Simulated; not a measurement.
Start of a relaxation of (AlAs)6/(InP)4 zinc blende (110) superlattice on Ge (the substrate's cell is 0.3 % off cubic on its mesh, so the two in-plane strains differ):

```yaml
crystal:
  lattice:
    - [4.07765, 0.00000, 0.00000]
    - [0.00000, 5.75065, 0.00000]
    - [0.00000, 0.00000, 20.76131]
  atoms:
    - { symbol: Al, position: [0.00000, 0.00000, 0.00000] }
    - { symbol: As, position: [0.50000, 0.25000, 0.00000] }
    - { symbol: Al, position: [0.50000, 0.50000, 0.09733] }
    - { symbol: As, position: [0.00000, 0.75000, 0.09733] }
    - { symbol: Al, position: [0.00000, 0.00000, 0.19467] }
    - { symbol: As, position: [0.50000, 0.25000, 0.19467] }
    - { symbol: Al, position: [0.50000, 0.50000, 0.29200] }
    - { symbol: As, position: [0.00000, 0.75000, 0.29200] }
    - { symbol: Al, position: [0.00000, 0.00000, 0.38933] }
    - { symbol: As, position: [0.50000, 0.25000, 0.38933] }
    - { symbol: Al, position: [0.50000, 0.50000, 0.48667] }
    - { symbol: As, position: [0.00000, 0.75000, 0.48667] }
    - { symbol: In, position: [0.00000, 0.00000, 0.58733] }
    - { symbol: P, position: [0.50000, 0.25000, 0.58733] }
    - { symbol: In, position: [0.50000, 0.50000, 0.69133] }
    - { symbol: P, position: [0.00000, 0.75000, 0.69133] }
    - { symbol: In, position: [0.00000, 0.00000, 0.79533] }
    - { symbol: P, position: [0.50000, 0.25000, 0.79533] }
    - { symbol: In, position: [0.50000, 0.50000, 0.89933] }
    - { symbol: P, position: [0.00000, 0.75000, 0.89933] }
```

Computed with PBE (plane waves to 420 eV, PAW). No spin–orbit coupling. Its k-point mesh 6×4×1, Fermi–Dirac width 0.01 eV.

Held fixed: cell quantities a, b, angles; free forces relaxed under 0.02 eV/Å.

What does it relax into, and how much energy is released?

The energy falls by 0.370 eV, and the end has space group Pmn2_1, which the start had and the run cannot lower.

```yaml
crystal:
  lattice:
    - [4.07765, 0.00000, 0.00000]
    - [0.00000, 5.75065, 0.00000]
    - [0.00000, 0.00000, 20.73370]
  atoms:
    - { symbol: Al, position: [0.00000, 0.99117, 0.99890] }
    - { symbol: As, position: [0.50000, 0.23463, 0.00203] }
    - { symbol: Al, position: [0.50000, 0.48949, 0.09814] }
    - { symbol: As, position: [0.00000, 0.73743, 0.09617] }
    - { symbol: Al, position: [0.00000, 0.98873, 0.19384] }
    - { symbol: As, position: [0.50000, 0.23743, 0.19532] }
    - { symbol: Al, position: [0.50000, 0.48873, 0.29282] }
    - { symbol: As, position: [0.00000, 0.73743, 0.29135] }
    - { symbol: Al, position: [0.00000, 0.98949, 0.38853] }
    - { symbol: As, position: [0.50000, 0.23743, 0.39050] }
    - { symbol: Al, position: [0.50000, 0.49117, 0.48776] }
    - { symbol: As, position: [0.00000, 0.73463, 0.48464] }
    - { symbol: In, position: [0.00000, 0.00953, 0.58757] }
    - { symbol: P, position: [0.50000, 0.27432, 0.58503] }
    - { symbol: In, position: [0.50000, 0.51300, 0.68975] }
    - { symbol: P, position: [0.00000, 0.77429, 0.69240] }
    - { symbol: In, position: [0.00000, 0.01300, 0.79692] }
    - { symbol: P, position: [0.50000, 0.27429, 0.79427] }
    - { symbol: In, position: [0.50000, 0.50953, 0.89910] }
    - { symbol: P, position: [0.00000, 0.77432, 0.90163] }
```
